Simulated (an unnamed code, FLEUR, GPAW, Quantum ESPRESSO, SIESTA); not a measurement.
## Ni3Si (P1, 4 atoms in the cell) computed with different codes at matched settings

Self-consistent single point, at a second geometry (atoms moved at random). First geometry:

```yaml
crystal:
  lattice:
    - [3.59670, 0.00000, 0.00000]
    - [0.00000, 3.59670, 0.00000]
    - [0.00000, 0.00000, 3.59670]
  atoms:
    - { symbol: Si, position: [0.00000, 0.00000, 0.00000] }
    - { symbol: Ni, position: [0.00000, 0.50000, 0.50000] }
    - { symbol: Ni, position: [0.50000, 0.00000, 0.50000] }
    - { symbol: Ni, position: [0.50000, 0.50000, 0.00000] }
```

Second geometry:
```
CELL_PARAMETERS angstrom
      3.59670     0.00000     0.00000
      0.00000     3.59670     0.00000
      0.00000     0.00000     3.59670
ATOMIC_POSITIONS crystal
  Si 0.99960 0.01224 0.99178
  Ni 0.00610 0.49850 0.50634
  Ni 0.48977 0.99776 0.50988
  Ni 0.50453 0.49150 0.99200
```

Shared settings, as the unnamed code writes them: kpoints.mp_grid.grid = 7 7 7; scf.occupations.method = gaussian; scf.occupations.width = 0.272 eV. Potentials and cutoffs stand in the table.

| code | model | ΔF from the first geometry (meV/atom) | pressure (GPa) | largest force (eV/Å) | cutoff |
|---|---|---|---|---|---|
| SIESTA | GGA PBE, numerical atomic orbitals DZP, PseudoDojo PBE standard norm-conserving potentials (rewritten from UPF to PSML) | 10.5 | -15.36 | 0.555 | grid 400 Ry |
| Quantum ESPRESSO | PBE, GBRV 1.5 ultrasoft (PBE) pseudopotentials | 9.6 | -12.78 | 0.601 | 50 Ry |
| GPAW | PBE, GPAW PAW datasets PBE (gpaw-data 1.0.1) | 10.4 | -11.52 | 0.639 | 800 eV |
| unnamed code | PBE, default PAW files | 9.6 | -12.85 | 0.598 | 420 eV |
| FLEUR | PBE, all-electron FLAPW (FLEUR), scalar-relativistic valence | – | – | 0.606 | Kmax 4.6 1/bohr |

Size of the force on each atom (eV/Å): Sizes of forces hide their directions.

| code | Si1 | Ni2 | Ni3 | Ni4 |
|---|---|---|---|---|
| SIESTA | 0.330 | 0.429 | 0.518 | 0.555 |
| Quantum ESPRESSO | 0.283 | 0.467 | 0.530 | 0.601 |
| GPAW | 0.313 | 0.499 | 0.567 | 0.639 |
| unnamed code | 0.280 | 0.465 | 0.527 | 0.598 |
| FLEUR | 0.287 | 0.470 | 0.533 | 0.606 |

A dash marks a value that a program does not give, or that is left out as unsure.

On the unnamed code's run: spin polarisation is off.

The spread over the programs that give each value: ΔF from the first geometry within 0.9 meV/atom; pressure within 3.84 GPa; largest force within 0.084 eV/Å.

SIESTA uses small atom-centred bases, whose incompleteness enters pressures, forces and empty levels differently from a plane-wave cutoff. FLEUR treats all electrons, but the usual bases taken here (sphere radii, linearisation, local orbitals, empty states) were not tested for convergence, so the values are no reference for the others. The unnamed code's pressure is given at a fixed set of plane waves, as the other plane-wave codes print theirs; with its correction for the finite basis it is -12.81 GPa. In the pressure, SIESTA (by 2.59) and GPAW (by 1.25) lie more than 1 GPa from the median of the plane-wave programs.

The starting cell has typed, rounded lattice constants, without a prior relaxation at this level. Its lattice was rescaled by a random factor within 2.5 % of one. For this run, on top of that: atoms moved at random.

Left out of this page: CP2K (unsound by tests on forces, stress, charge or solver warnings).

Keys are those of the unnamed code.
